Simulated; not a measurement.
**Step by step: energy of the reaction between neutral defects in H21C20 (Fm-3)**

This concerns the energy of the reaction between neutral defects in H21C20 (Fm-3). Reaction: cell B + Li (bcc) → cell A. The sign is products less reactants.

A: one primitive cell (41 sites) of H21C20 (Fm-3), a crystal of dodecahedrane cages C20H20 with an extra H at each cage's centre, here with Li in place of that H (20 C at 2.18 Å), so every cage holds a Li and this isn't a dilute defect; the host is a structure built by hand that this text hasn't matched to a measured one; an odd number of electrons; spin state with PBE: no moments.

B: the same primitive cell of H21C20 (Fm-3) with the H site amid 20 C empty, so every cage is empty and the cell is plain dodecahedrane, C20H20; the host is a structure built by hand that this text hasn't matched to a measured one; spin state with PBE: run without spin.

Method: PAW, neutral cells at 0 K with nuclei at rest, on structures from PBE+D3(BJ). The program runs with its default PAW set. Other levels take these structures. The lattices are those relaxed with PBE+D3(BJ), so at other levels the solids can be strained, which adds to the spread. Larger cells are relaxed from a start prepared with the learned potential CHGNet, on a coarser mesh till forces fall under 0.03 eV/Å, which some starts already meet. Cell A has symmetry Fm-3 and got no random move, so less symmetric positions, which may lie lower, weren't tried. Cell B has symmetry Fm-3 and got no random move, so less symmetric positions, which may lie lower, weren't tried.

Total energies of the cells in eV, at zero smearing width. They compare only within one column; the weights balance every element.

```tsv
cell	atoms	weight	r2SCAN+D4	RPBE
A: H21C20:Li_H	41	+1	-5557.60290	-5568.26296
B: H21C20:V_H	40	−1	-5355.54666	-5366.32027
Li (bcc)	1	−1	-205.12501	-205.42168
```

r2SCAN+D4: (-5557.60290) − (-5355.54666) − (-205.12501) = 3.069 eV.

RPBE: (-5568.26296) − (-5366.32027) − (-205.42168) = 3.479 eV.

What follows from the r2SCAN+D4 value: Per mole of the reaction as written, 3.069 eV × 96.485 = 296.1 kJ.
